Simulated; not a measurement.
# Step by step: formation energy of the neutral Te_Si + Te_i + V_Si in Si (diamond, Fd-3m)

This concerns the formation energy of the neutral Te_Si + Te_i + V_Si in Si (diamond, Fd-3m). Reaction: 2 Te (P3₁21) + 126 Si (diamond) → cell A.

A: a supercell of 128 sites of Si (diamond, Fd-3m) with one empty Si site; Te on a Si site (3 Si at 2.58 Å and 1 Te at 3.26 Å); Te off the lattice sites (6 Si at 2.62–3.16 Å and 1 Te at 3.26 Å); the closest two of these centres (the empty site and the Te off the lattice) are 1.0 Å apart, the farthest 3.3 Å, so this is in effect a pair of Te atoms in place of two neighbouring Si, one of them pushed far off its site, and not a separate interstitial and vacancy; spin state with PBE: run without spin.

Setting: static, neutral cells (PAW) whose structures rest at the PBE+D3(BJ) level. The program runs with its default PAW set. Larger cells are relaxed from a start prepared with the learned potential CHGNet, on a coarser mesh till forces fall under 0.03 eV/Å, which some starts already meet. Space groups of crystals are read within 0.01 Å. Spin-orbit coupling is left out. Mesh and cell size may move defect energies by 0.1 eV or more.

Total energies of the cells in eV, at zero smearing width. They compare only within one column; the weights balance every element.

```json
[
 {"cell": "A: Si:Te_Si + Te_i + V_Si", "atoms": "128", "weight": "+1", "PBE+D3(BJ)": "-94108.95253"},
 {"cell": "Te (P3₁21)", "atoms": "3", "weight": "−2/3", "PBE+D3(BJ)": "-20941.18671"},
 {"cell": "Si (diamond)", "atoms": "128", "weight": "−63/64", "PBE+D3(BJ)": "-81423.34386"}
]
```

PBE+D3(BJ): (-94108.95253) − 2/3 × (-20941.18671) − 63/64 × (-81423.34386) = 2.943 eV.
